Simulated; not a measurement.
## What biaxial strain +1.50 %, plane normal [001], relaxed out of plane does to KCl

Base system: KCl in the rock salt structure (space group Fm-3m, No. 225; a = 6.2427 Å). Axes: x, y, z lie along the cube axes.

Now apply this change: biaxial strain +1.50 %, plane normal [001], relaxed out of plane (Cartesian); in-plane vectors clamped, the third vector and the atoms free.

Calculations: PBEsol, PAW, 420 eV (no spin-orbit coupling). k-mesh 9×9×9 (Γ-centred); smearing 0.05 eV (Fermi–Dirac).

```tsv
quantity	base	changed	shift
space group	Fm-3m (No. 225)	I4/mmm (No. 139)	–
shortest interatomic distance	3.121 Å	3.109 Å	-0.0126 Å
energy relative to the base (free energy F)	0 meV/atom	+1.9 meV/atom	+1.9 meV/atom
pressure (mean of the normal stresses, compression positive)	0.01 GPa	-0.42 GPa	-0.43 GPa
band gap	5.10 eV	5.01 eV	-0.09 eV
gap character	direct at Γ	direct at Γ	–
valence-band top at Γ (three highest levels, from the VBM)	0.00, 0.00, 0.00 eV	0.00, -0.01, -0.01 eV	–
valley order (the lowest conduction-band minima on the path, energy above the VBM, named in the base's zone)	Γ 5.10 eV; X along ⟨100⟩ 6.37 eV	Γ 5.01 eV; X along [001] 6.37 eV; X along [100] 6.40 eV	–
out-of-plane strain	–	-0.40 %	–
ratio −ε⊥/ε∥	–	0.27	–
mean in-plane stress (compression positive)	–	-0.6 GPa	–
```

No phonon test of stability was made. k-point labels follow each cell's own Brillouin zone.
